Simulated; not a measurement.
## Ge, alloy series

Consider Ge in the diamond structure (space group Fd-3m, No. 227; a = 5.7622 Å).

The other end (x = 1) is Sn in the diamond structure (space group Fd-3m, No. 227): 36.85 Å³/atom, gap zero.

Sn replaces a fraction x of Ge; each row is one arrangement (x, atoms in the cell, starting space group or random), fully relaxed.

Method: PBE/PAW, no SOC, earlier PAW set.

Notes on the quantities. mixing energy: to 0.01 eV only: unlike meshes or grids; deviation of the volume from the linear: Vegard-type) interpolation.

```json
[
 {"variant": "base", "shortest interatomic distance": "2.495 Å", "mixing energy": "–", "deviation of the volume from the linear": "–", "density": "5.04 g/cm³"},
 {"variant": "x(Sn) = 0.375, 8 atoms, Cm", "shortest interatomic distance": "2.508 Å", "mixing energy": "+0.04 eV/atom", "deviation of the volume from the linear": "-1.1 %", "density": "5.25 g/cm³"},
 {"variant": "x(Sn) = 0.5, 8 atoms, C2/m", "shortest interatomic distance": "[?]", "mixing energy": "[?]", "deviation of the volume from the linear": "[?]", "density": "5.30 g/cm³"},
 {"variant": "x(Sn) = 0.5, 6 atoms, P3m1", "shortest interatomic distance": "2.634 Å", "mixing energy": "+0.08 eV/atom", "deviation of the volume from the linear": "-0.3 %", "density": "5.25 g/cm³"},
 {"variant": "x(Sn) = 0.5, 8 atoms, R3m", "shortest interatomic distance": "2.500 Å", "mixing energy": "+0.07 eV/atom", "deviation of the volume from the linear": "-0.5 %", "density": "5.26 g/cm³"}
]
```

**Question.** Some entries are withheld; estimate them.

**Answer.** 
- x(Sn) = 0.5, 8 atoms, C2/m, shortest interatomic distance: 2.506 Å
- x(Sn) = 0.5, 8 atoms, C2/m, mixing energy: +0.03 eV/atom
- x(Sn) = 0.5, 8 atoms, C2/m, deviation of the volume from the linear: -1.4 %

These are small ordered cells, not random alloys; other orderings at the same x differ. Whether these cells are dynamically stable was not tested. The final runs are not spin-polarised. A zero or small gap of Ge and SnGe can be the functional's error rather than a property of the material.
